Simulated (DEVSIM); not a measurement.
Device: abrupt GaP p-n junction, at 300 K.

```tsv
layer (left to right)	material	thickness (μm)	Nd (cm⁻³)	Na (cm⁻³)	τn (s)	τp (s)
1	GaP	57.0	-	2e18	1.5e-6	1.5e-6
2	GaP	280	1.7e15	-	1.5e-6	1.5e-6
```

Left contact: ohmic. Right contact: ohmic. Voltage is applied to the left contact. Recombination: SRH at mid-gap, radiative. Mobility is μmin + (μ − μmin)/(1 + (N/Nref)^α).

This is a model device: material constants are rounded textbook-type values typed into the input, and sizes, dopings and lifetimes were drawn at random. Values at 300 K.

| parameter | GaP |
|---|---|
| gap (eV) | 2.26 |
| affinity (eV) | 3.8 |
| permittivity | 11.1 |
| Nc (cm⁻³) | 1.8e19 |
| Nv (cm⁻³) | 1.9e19 |
| μn (cm²/Vs) | 250 |
| μp (cm²/Vs) | 150 |
| μn,min | 10 |
| μp,min | 10 |
| Nref,n | 4.4e18 |
| Nref,p | 1e18 |
| αn | 0.8 |
| αp | 0.85 |
| B (cm³/s) | 1e-13 |

Model (solved in DEVSIM): 1D drift-diffusion, Boltzmann statistics, complete ionisation; no tunnelling, impact ionisation, image-force lowering or self-heating.

### Question
Tabulate band edges, carrier densities and field at -5.0 V on the left contact.

### Answer
Energies count from the Fermi level of the right contact; mesh points crowd at the junctions.

```csv
x (μm),Ec (eV),Ev (eV),n (cm⁻³),p (cm⁻³),field (V/cm)
0.000,7.202,4.942,< 1e2,2.0e18,≈ 0
0.07211,7.202,4.942,< 1e2,2.0e18,≈ 0
0.3453,7.202,4.942,< 1e2,2.0e18,≈ 0
1.454,7.202,4.942,< 1e2,2.0e18,≈ 0
9.239,7.202,4.942,< 1e2,2.0e18,≈ 0
33.76,7.202,4.942,< 1e2,2.0e18,≈ 0
51.21,7.202,4.942,< 1e2,2.0e18,≈ 0
56.10,7.202,4.942,< 1e2,2.0e18,≈ 0
56.79,7.202,4.942,< 1e2,2.0e18,≈ 0
56.96,7.202,4.942,< 1e2,2.0e18,≈ 0
57.01,7.073,4.813,< 1e2,1.4e16,-62000
57.21,5.908,3.648,< 1e2,< 1e2,-56000
57.88,2.777,0.517,< 1e2,< 1e2,-37000
60.61,0.240,-2.020,1.7e15,< 1e2,≈ 0
79.79,0.240,-2.020,1.7e15,< 1e2,≈ 0
148.4,0.240,-2.020,1.7e15,< 1e2,≈ 0
280.0,0.240,-2.020,1.7e15,< 1e2,≈ 0
322.8,0.240,-2.020,1.7e15,< 1e2,≈ 0
334.8,0.240,-2.020,1.7e15,< 1e2,≈ 0
336.4,0.240,-2.020,1.7e15,< 1e2,≈ 0
336.9,0.240,-2.020,1.7e15,< 1e2,≈ 0
337.0,0.240,-2.020,1.7e15,< 1e2,≈ 0
```
